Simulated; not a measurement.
The parent structure is ZrS2 in the CdI2 type structure (space group P-3m1, No. 164; a = 3.578 Å, c = 5.540 Å; layered, stacked along the Cartesian z axis).

Now apply this change: a free-standing slab of 3 layers (9 atoms, 3 a layer) is cut normal to the stacking axis, with 15 Å of vacuum and the in-plane cell relaxed.

Levels (PAW): PBEsol-D3(BJ) (420 eV, no SOC); r2SCAN (500 eV, no spin-orbit coupling).

The geometry is relaxed with PBEsol-D3(BJ).

| Item | Result |
|---|---|
| PBEsol-D3(BJ) smallest direct gap | 1.53 eV |
| PBEsol-D3(BJ) band gap | 0.76 eV |
| PBEsol-D3(BJ) gap character | indirect, Γ → M |

Predict the smallest direct gap, band gap and gap character from r2SCAN.

The smallest direct gap increases by 0.39 eV, from 1.53 eV to 1.92 eV; the band gap rises by 0.37 eV (0.76 eV → 1.13 eV); the gap character changes from indirect, Γ → M to indirect, k = (0, 0.091, 0) in the run's primitive reciprocal basis → M.

Single points use the geometry relaxed with PBEsol-D3(BJ). The r2SCAN band edges are read on an 11 × 11 × 1 k-mesh, so the position of the valence-band maximum is known only to the mesh spacing; it lies just 0.03 eV above the highest filled level at Γ. Stability against distortions was not tested.
